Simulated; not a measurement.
The parent structure is BeS in the zinc blende structure (space group F-43m, No. 216; a = 4.8381 Å). Axes: x, y, z lie along the cube axes.

The values are results of PBEsol, no spin-orbit coupling, not measurements.

Strains are applied to the cell and any free atomic positions relax.

One change was made to it. Results:

| quantity | base | after |
|---|---|---|
| electron mass | 0.80 mₑ along k, 0.28 mₑ across (at X) | 0.75 mₑ along k, 0.28 mₑ across (at X) |
| smallest direct gap | 5.54 eV | 5.44 eV |
| energy relative to the base (free energy F) | 0 meV/atom | +6.5 meV/atom |
| pressure (mean of the normal stresses, compression positive) | -0.01 GPa | 3.11 GPa |

Question: Which of these changes matches the shifts?
A. uniaxial strain ε_zz = +3.00 %
B. uniaxial strain ε_zz = −1.50 %
C. uniaxial strain ε_zz = −3.00 %
D. uniaxial strain ε_zz = +0.50 %

Answer: C, uniaxial strain ε_zz = −3.00 %. For comparison, the electron mass in the other runs: uniaxial strain ε_zz = −1.50 % gives 0.77 mₑ along k, 0.28 mₑ across (at X); uniaxial strain ε_zz = +3.00 % gives 0.79 mₑ along k, 0.29 mₑ across (at X); uniaxial strain ε_zz = +0.50 % gives 0.80 mₑ along k, 0.28 mₑ across (at X).

Effective masses come from finite differences of ±0.01 Å⁻¹. Along k means along the line from Γ to the band edge. No phonon test of stability was made.
